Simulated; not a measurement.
# LaRu2: pressure series

Base system: LaRu2 in the cubic Laves (MgCu2 type) structure (space group Fd-3m, No. 227; a = 7.6006 Å).

Cell and atoms are relaxed at each pressure.

Method: PBEsol/PAW, no SOC.

```json
[
 {"pressure (GPa)": "0", "volume per atom (Å³/atom)": "18.295"},
 {"pressure (GPa)": "0.3", "volume per atom (Å³/atom)": "?"},
 {"pressure (GPa)": "0.7", "volume per atom (Å³/atom)": "18.216"},
 {"pressure (GPa)": "1.5", "volume per atom (Å³/atom)": "18.129"},
 {"pressure (GPa)": "3", "volume per atom (Å³/atom)": "17.968"},
 {"pressure (GPa)": "5", "volume per atom (Å³/atom)": "17.767"}
]
```

Task: Fit the third-order Birch–Murnaghan form P(V) = (3B₀/2)[(V₀/V)^(7/3) − (V₀/V)^(5/3)]·[1 + (3/4)(B₀′ − 4)((V₀/V)^(2/3) − 1)] (squares taken in P) to the rows shown and predict the withheld row.

Result: Least squares on the printed values gives V₀ = 18.295 Å³/atom, B₀ = 160 GPa, B₀′ = 4.2; this predicts 18.261 Å³/atom, and the run gives 18.261 Å³/atom, in agreement.

Load acts through the strain it causes; cell and atoms are relaxed under it. Stability against distortions was not tested. Competing high-pressure phases were not computed. All final runs are without spin polarisation.
